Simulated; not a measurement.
A structure of (Mo,Ti) alloy cell MoTi7 (body-centred cubic start) off equilibrium:

```yaml
crystal:
  lattice:
    - [1.60409, -4.84972, -4.84828]
    - [4.85296, 1.62545, 4.85296]
    - [-4.84828, -4.84972, 1.60409]
  atoms:
    - { symbol: Mo, position: [0.87764, 0.24045, 0.87764] }
    - { symbol: Ti, position: [0.93500, 0.12822, 0.45247] }
    - { symbol: Ti, position: [0.45247, 0.12822, 0.93500] }
    - { symbol: Ti, position: [0.50898, 0.01732, 0.50898] }
    - { symbol: Mo, position: [0.74737, 0.50955, 0.74737] }
    - { symbol: Ti, position: [0.81250, 0.37500, 0.31250] }
    - { symbol: Ti, position: [0.31250, 0.37500, 0.81250] }
    - { symbol: Ti, position: [0.37390, 0.24936, 0.37390] }
    - { symbol: Ti, position: [0.63273, 0.75498, 0.63273] }
    - { symbol: Ti, position: [0.69000, 0.62178, 0.17254] }
    - { symbol: Ti, position: [0.99227, 0.99502, 0.99227] }
    - { symbol: Ti, position: [0.17254, 0.62178, 0.69000] }
    - { symbol: Ti, position: [0.25110, 0.50064, 0.25110] }
    - { symbol: Ti, position: [0.56009, 0.87500, 0.06491] }
    - { symbol: Ti, position: [0.06491, 0.87500, 0.56009] }
    - { symbol: Ti, position: [0.11602, 0.73269, 0.11602] }
```

Method: PBE (plane waves to 420 eV, PAW). Scalar-relativistic, without spin–orbit coupling; the runs are not spin-polarised. Its k-point mesh 5×6×5, Fermi–Dirac width 0.05 eV.

**Question.** What forces act on the atoms (eV/Å, in the order given), and what is the pressure?

**Answer.** 
| atom | Fx | Fy | Fz |
|---|---|---|---|
| Mo1 | 0.333 | 0.291 | 0.333 |
| Ti2 | -0.092 | -0.085 | -0.201 |
| Ti3 | -0.201 | -0.085 | -0.092 |
| Ti4 | 0.255 | 0.032 | 0.255 |
| Mo5 | -0.333 | -0.291 | -0.333 |
| Ti6 | 0.000 | 0.000 | 0.000 |
| Ti7 | 0.000 | 0.000 | 0.000 |
| Ti8 | -0.217 | 0.205 | -0.217 |
| Ti9 | 0.293 | 0.089 | 0.293 |
| Ti10 | 0.092 | 0.085 | 0.201 |
| Ti11 | -0.293 | -0.089 | -0.293 |
| Ti12 | 0.201 | 0.085 | 0.092 |
| Ti13 | 0.217 | -0.205 | 0.217 |
| Ti14 | -0.297 | 0.000 | 0.297 |
| Ti15 | 0.297 | 0.000 | -0.297 |
| Ti16 | -0.255 | -0.032 | -0.255 |

Pressure: 0.24 GPa.
